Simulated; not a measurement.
The reference is SrTiO3 in the cubic perovskite structure (space group Pm-3m, No. 221).

```
SrTiO3
1.0
    3.90753     0.00000     0.00000
    0.00000     3.90753     0.00000
    0.00000     0.00000     3.90753
Sr Ti O
1 1 3
Cartesian
  0.00000   0.00000   0.00000
  1.95376   1.95376   1.95376
  0.00000   1.95376   1.95376
  1.95376   1.95376   0.00000
  1.95376   0.00000   1.95376
```

Cartesian axes are those of the cell as printed.

All numbers come from r2SCAN (PAW; 500 eV plane waves; scalar-relativistic without spin-orbit coupling), earlier PAW set.

Strains are applied to the cell and any free atomic positions relax; under biaxial strain the out-of-plane vector relaxes too.

One change was made to it. Results:

The band gap falls by 0.09 eV to 2.18 eV; the smallest direct gap drops by 0.121 eV, from 2.63 eV to 2.50 eV; the shortest interatomic distance falls by 3.3 pm to 192.1 pm.

Task: What was done to the base?
A) uniaxial strain ε_zz = +1.08 %
B) biaxial strain +2.56 %, plane normal [001], relaxed out of plane
C) strain tensor (xx, yy, zz, yz, xz, xy) = (+1.34, −1.70, +0.83, +0.64, −0.08, −0.89) %

Result: C, strain tensor (xx, yy, zz, yz, xz, xy) = (+1.34, −1.70, +0.83, +0.64, −0.08, −0.89) %. For comparison, the band gap in the other runs: uniaxial strain ε_zz = +1.08 % gives 2.22 eV; biaxial strain +2.56 %, plane normal [001], relaxed out of plane gives 2.13 eV.

No phonon test of stability was made. All final runs are without spin polarisation. Many cubic perovskites are stable only at high temperature; tilts and polar distortions were not tested.
